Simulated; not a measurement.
Worked example: self-consistent single point of Pb (P-3m1, 2 atoms in the cell) in the unnamed code.

Method: PBEsol, default PAW files made with PBE (plane waves; the unnamed code).

```xyz
2
Lattice="3.4542 0.0000 0.0000 -1.7271 2.9915 0.0000 0.0000 0.0000 5.9674" Properties=species:S:1:pos:R:3 pbc="T T T"
Pb     0.0000     1.9943     1.5419
Pb     1.7271     0.9972     4.4756
```

Reference input (self-consistent single point, DFT, PBEsol, plane waves, default PAW files made with PBE): basis.ecutwfc = 420 eV; kpoints.mp_grid.grid = 11 11 6; hamiltonian.xc = pbesol; hamiltonian.pseudopotentials = {kind: paw} (the program's default PAW files); scf.occupations.method = gaussian; scf.occupations.width = 0.1 eV. This run's input differs from it in these lines:

Unnamed-code input:
```diff
@@ -12,3 +12,3 @@
 kpoints:
-  mp_grid: { grid: [11, 11, 6] }
+  mp_grid: { grid: [12, 12, 6] }
 hamiltonian:
@@ -17,3 +17,3 @@
 scf:
-  occupations: { method: gaussian, width: 0.1 }
+  occupations: { method: gaussian, width: 0.02 }
 output:
```

Log, with long lists cut:

```
SCF iter   1: F=—  HF=-23509.845527 eV  |F-HF|=—  |Δ(HF+E_count)|=         —  Δρ=1.80e-3  dr2=1.77e-3  ethr=1.77e-3  ⟨swp⟩=6.9  Hψ=8732  notcnv=0
all-band conjugate gradients solve this SCF's bands
preconditioner: auto → Kerker (q_TF=auto, 2.392 Å⁻¹)
SCF iter   2: F=—  HF=-23509.843308 eV  |F-HF|=—  |Δ(HF+E_count)|=   2.22e-3  Δρ=1.12e-3  dr2=7.70e-4  ethr=6.31e-6  ⟨swp⟩=3.0  Hψ=4542  notcnv=0  defer=25
   [... lines left out ...]
SCF iter   4: F=—  HF=-23509.843020 eV  |F-HF|=—  |Δ(HF+E_count)|=   3.65e-5  Δρ=1.08e-4  dr2=9.27e-6  ethr=3.29e-7  ⟨swp⟩=2.0  Hψ=3131  notcnv=0  defer=25
SCF iter   5: F=—  HF=-23509.843019 eV  |F-HF|=—  |Δ(HF+E_count)|=   1.42e-6  Δρ=6.58e-5  dr2=3.16e-6  ethr=3.31e-8  ⟨swp⟩=2.0  Hψ=2929  notcnv=0  defer=25
SCF iter   6: F=—  HF=-23509.843018 eV  |F-HF|=—  |Δ(HF+E_count)|=   1.02e-6  Δρ=2.40e-5  dr2=3.67e-7  ethr=1.13e-8  ⟨swp⟩=2.8  Hψ=3214  notcnv=0  defer=25
SCF iter   7: F=-23509.843018 eV  HF=-23509.843018 eV  |F-HF|=1.49e-8  |Δ(HF+E_count)|=   1.54e-7  Δρ=5.12e-6  dr2=1.71e-8  ethr=3.57e-10  ⟨swp⟩=6.2  Hψ=7929  notcnv=0
SCF 1 converged in 7 iterations: F = -23509.843018 eV  dr2 = 1.71e-8
Free energy (F): -23509.843018 eV
Internal energy: -23509.842419 eV  (E = F + TS)
E sigma→0 (E₀):  -23509.842718 eV
Entropy (-TS):   -0.000599 eV (-0.299 meV/atom)
Fermi energy:    10.625418 eV
--- Forces (eV/Å), atoms counted from 1 ---
  atom   1  Pb    -0.00000000     0.00000000    -0.05434961
  atom   2  Pb     0.00000000    -0.00000000     0.05434961
--- Stress (GPa, compression-positive) ---
       -0.514794      -0.000000       0.000000
       -0.000000      -0.514794       0.000000
        0.000000       0.000000      -2.978405
  P = ⅓ Tr σ = -1.3360 GPa (-13.360 kbar)
  The stress holds the Pulay correction. Without it, at fixed plane waves, as pw.x and ABINIT print it: P = -1.3552 GPa
```

The run converged in 7 iterations. Against the reference run the free energy rises by 3.8 meV/atom, the pressure goes from -1.42 to -1.34 GPa, the zz stress (positive for compression) goes from -3.45 to -2.98 GPa and the largest force goes from 0.073 to 0.054 eV/Å. The mesh and the smearing width changed together, so these shifts can't be assigned to either alone. They are numerical, not physical, and two runs don't show that either setting is converged.

This is a hexagonal, hcp-like stacking of lead, not its fcc ground state. The starting cell comes from a database of computed structures (which also holds hypothetical and non-ambient phases and stackings), without a prior relaxation at this level. Its lattice was rescaled by up to half a per cent. One atom was moved a little off its site on purpose. The unnamed code's pressure includes its estimate of the finite-basis (Pulay) stress.
